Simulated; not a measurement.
Worked example: self-consistent single point of HfWC₂ (R-3m, 4 atoms in the cell) in the unnamed code.

Computed with PBEsol, default PAW files made with PBE (plane waves; the unnamed code).

```
CELL_PARAMETERS angstrom
      1.55934     0.90028     5.11872
     -1.55934     0.90028     5.11872
      0.00000    -1.80057     5.11872
ATOMIC_POSITIONS crystal
  Hf 0.00000 0.00000 0.00000
  W  0.50000 0.50000 0.50000
  C  0.24575 0.24575 0.24575
  C  0.75425 0.75425 0.75425
```

Reference input (self-consistent single point, DFT, PBEsol, plane waves, default PAW files made with PBE): basis.ecutwfc = 420 eV; kpoints.mp_grid.grid = 16 16 16; hamiltonian.xc = pbesol; hamiltonian.pseudopotentials = {kind: paw} (the program's default PAW files); scf.occupations.method = cold; scf.occupations.width = 0.2 eV. This run's input differs from it in these lines:

Unnamed-code input:
```diff
@@ -11,3 +11,3 @@
 basis:
-  ecutwfc: 420.0 eV
+  ecutwfc: 170.0 eV
 kpoints:
```

The program printed (abridged):

```
SCF iter   1: F=—  HF=-26324.118947 eV  |F-HF|=—  |Δ(HF+E_count)|=         —  Δρ=1.33e-1  dr2=3.83e0  ethr=1.77e-3  ⟨swp⟩=4.5  Hψ=47810  notcnv=0
all-band conjugate gradients solve this SCF's bands
preconditioner: auto → Kerker (q_TF=auto, 2.778 Å⁻¹)
SCF iter   2: F=—  HF=-26320.051356 eV  |F-HF|=—  |Δ(HF+E_count)|=    4.07e0  S|Δr|=    0.00e0  Δρ=6.53e-2  dr2=1.02e0  ethr=1.77e-3  ⟨swp⟩=2.0  Hψ=27309  notcnv=0  defer=206
   [... lines left out ...]
SCF iter   6: F=—  HF=-26319.174322 eV  |F-HF|=—  |Δ(HF+E_count)|=   3.62e-5  S|Δr|=    0.00e0  Δρ=5.92e-5  dr2=1.61e-6  ethr=2.24e-7  ⟨swp⟩=2.3  Hψ=15827  notcnv=0  defer=207
SCF iter   7: F=—  HF=-26319.174063 eV  |F-HF|=—  |Δ(HF+E_count)|=   2.59e-4  S|Δr|=    0.00e0  Δρ=1.47e-5  dr2=7.45e-8  ethr=2.08e-10  ⟨swp⟩=7.0  Hψ=47421  notcnv=0
SCF iter   8: F=-26319.174063 eV  HF=-26319.174063 eV  |F-HF|=2.26e-9  |Δ(HF+E_count)|=   2.29e-8  S|Δr|=    0.00e0  Δρ=2.60e-6  dr2=3.04e-9  ethr=1.55e-10  ⟨swp⟩=2.0  Hψ=38539  notcnv=0
SCF 1 converged in 8 iterations: F = -26319.174063 eV  dr2 = 3.04e-9
Stability not checked (fill_not_monotonic)
Free energy (F): -26319.174063 eV
Internal energy: -26319.172346 eV  (E = F + TS)
E sigma→0 (E₀):  -26319.173491 eV
Entropy (-TS):   -0.001717 eV (-0.429 meV/atom)
Fermi energy:    22.934100 eV
--- Forces (eV/Å), atoms counted from 1 ---
  atom   1  Hf     0.00000000     0.00000000    -0.00000000
  atom   2  W     -0.00000000     0.00000000     0.00000000
  atom   3  C      0.00000000     0.00000000     1.04479523
  atom   4  C     -0.00000000    -0.00000000    -1.04479523
--- Stress (GPa, compression-positive) ---
        7.854314       0.000000      -0.000000
        0.000000       7.854314      -0.000000
       -0.000000      -0.000000       9.155193
  P = ⅓ Tr σ = 8.2879 GPa (82.879 kbar)
  The stress holds the Pulay correction. Without it, at fixed plane waves, as pw.x and ABINIT print it: P = -405.2588 GPa
```

The run converged in 8 iterations. Against the reference run the free energy goes up by 7.70 eV/atom, the pressure goes from 9.02 to 8.29 GPa and the largest force goes from 0.022 to 1.045 eV/Å.

The starting cell comes from a database of computed structures (which also holds hypothetical and non-ambient phases and stackings), without a prior relaxation at this level. Its lattice was rescaled by a random factor within 2.5 % of one. Spin polarisation is off. The force above 1 eV/Å is an artefact of the low cutoff: in the same geometry the reference run gives 0.022 eV/Å. The unnamed code's pressure includes its estimate of the finite-basis (Pulay) stress. Without the estimate this run gives -405.26 GPa. The cutoff lies below the one recommended for these files.
